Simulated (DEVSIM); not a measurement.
System: Al/ZrO2/p-Si capacitor, at 300 K.

```tsv
layer (left to right)	material	thickness (nm)	Na (cm⁻³)
1	ZrO2	3.20	-
2	Si	2600	4.9e16
```

Metal gate on the left, work function 4.1 eV. Fixed charge at the semiconductor interface 3.9e11 cm⁻² (in units of +e); no interface traps.

Constants are typed, rounded textbook-type inputs, not results; the design itself was drawn at random and stands for no fabricated device. Values at 300 K.

| parameter | ZrO2 | Si |
|---|---|---|
| gap (eV) | 5.7 | 1.124 |
| affinity (eV) | 2.6 | 4.05 |
| permittivity | 25 | 11.7 |
| Nc (cm⁻³) | - | 2.86e19 |
| Nv (cm⁻³) | - | 3.1e19 |

Model (solved in DEVSIM): 1D Poisson equation in equilibrium, Boltzmann statistics, complete ionisation; no quantum confinement or tunnelling. Metal contacts follow the ideal Schottky-Mott rule: no Fermi-level pinning, no interface dipoles.

Question: Tabulate band edges, carrier densities and field at -0.4 V on the gate.

Answer: Energies count from the Fermi level of the right contact; mesh points crowd at the junctions.

```json
[
 {"x (μm)": "0.000", "Ec (eV)": "1.900", "Ev (eV)": "-3.800", "n (cm⁻³)": "< 1e2", "p (cm⁻³)": "< 1e2", "field (V/cm)": "12000"},
 {"x (μm)": "0.0009165", "Ec (eV)": "1.901", "Ev (eV)": "-3.799", "n (cm⁻³)": "< 1e2", "p (cm⁻³)": "< 1e2", "field (V/cm)": "12000"},
 {"x (μm)": "0.001964", "Ec (eV)": "1.902", "Ev (eV)": "-3.798", "n (cm⁻³)": "< 1e2", "p (cm⁻³)": "< 1e2", "field (V/cm)": "12000"},
 {"x (μm)": "0.002933", "Ec (eV)": "1.903", "Ev (eV)": "-3.797", "n (cm⁻³)": "< 1e2", "p (cm⁻³)": "< 1e2", "field (V/cm)": "12000"},
 {"x (μm)": "0.004485", "Ec (eV)": "0.465", "Ev (eV)": "-0.659", "n (cm⁻³)": "4.5e11", "p (cm⁻³)": "2.6e8", "field (V/cm)": "84000"},
 {"x (μm)": "0.007021", "Ec (eV)": "0.486", "Ev (eV)": "-0.638", "n (cm⁻³)": "2.0e11", "p (cm⁻³)": "5.9e8", "field (V/cm)": "82000"},
 {"x (μm)": "0.01218", "Ec (eV)": "0.527", "Ev (eV)": "-0.597", "n (cm⁻³)": "4.0e10", "p (cm⁻³)": "2.9e9", "field (V/cm)": "78000"},
 {"x (μm)": "0.02823", "Ec (eV)": "0.643", "Ev (eV)": "-0.481", "n (cm⁻³)": "4.5e8", "p (cm⁻³)": "2.6e11", "field (V/cm)": "66000"},
 {"x (μm)": "0.05538", "Ec (eV)": "0.795", "Ev (eV)": "-0.329", "n (cm⁻³)": "1300000", "p (cm⁻³)": "9.1e13", "field (V/cm)": "46000"},
 {"x (μm)": "0.1107", "Ec (eV)": "0.938", "Ev (eV)": "-0.186", "n (cm⁻³)": "5100", "p (cm⁻³)": "2.3e16", "field (V/cm)": "9400"},
 {"x (μm)": "0.2233", "Ec (eV)": "0.957", "Ev (eV)": "-0.167", "n (cm⁻³)": "2400", "p (cm⁻³)": "4.9e16", "field (V/cm)": "28"},
 {"x (μm)": "0.5929", "Ec (eV)": "0.957", "Ev (eV)": "-0.167", "n (cm⁻³)": "2400", "p (cm⁻³)": "4.9e16", "field (V/cm)": "≈ 0"},
 {"x (μm)": "1.205", "Ec (eV)": "0.957", "Ev (eV)": "-0.167", "n (cm⁻³)": "2400", "p (cm⁻³)": "4.9e16", "field (V/cm)": "≈ 0"},
 {"x (μm)": "1.897", "Ec (eV)": "0.957", "Ev (eV)": "-0.167", "n (cm⁻³)": "2400", "p (cm⁻³)": "4.9e16", "field (V/cm)": "≈ 0"},
 {"x (μm)": "2.330", "Ec (eV)": "0.957", "Ev (eV)": "-0.167", "n (cm⁻³)": "2400", "p (cm⁻³)": "4.9e16", "field (V/cm)": "≈ 0"},
 {"x (μm)": "2.470", "Ec (eV)": "0.957", "Ev (eV)": "-0.167", "n (cm⁻³)": "2400", "p (cm⁻³)": "4.9e16", "field (V/cm)": "≈ 0"},
 {"x (μm)": "2.538", "Ec (eV)": "0.957", "Ev (eV)": "-0.167", "n (cm⁻³)": "2400", "p (cm⁻³)": "4.9e16", "field (V/cm)": "≈ 0"},
 {"x (μm)": "2.572", "Ec (eV)": "0.957", "Ev (eV)": "-0.167", "n (cm⁻³)": "2400", "p (cm⁻³)": "4.9e16", "field (V/cm)": "≈ 0"},
 {"x (μm)": "2.592", "Ec (eV)": "0.957", "Ev (eV)": "-0.167", "n (cm⁻³)": "2400", "p (cm⁻³)": "4.9e16", "field (V/cm)": "≈ 0"},
 {"x (μm)": "2.598", "Ec (eV)": "0.957", "Ev (eV)": "-0.167", "n (cm⁻³)": "2400", "p (cm⁻³)": "4.9e16", "field (V/cm)": "≈ 0"},
 {"x (μm)": "2.601", "Ec (eV)": "0.957", "Ev (eV)": "-0.167", "n (cm⁻³)": "2400", "p (cm⁻³)": "4.9e16", "field (V/cm)": "≈ 0"},
 {"x (μm)": "2.603", "Ec (eV)": "0.957", "Ev (eV)": "-0.167", "n (cm⁻³)": "2400", "p (cm⁻³)": "4.9e16", "field (V/cm)": "≈ 0"}
]
```
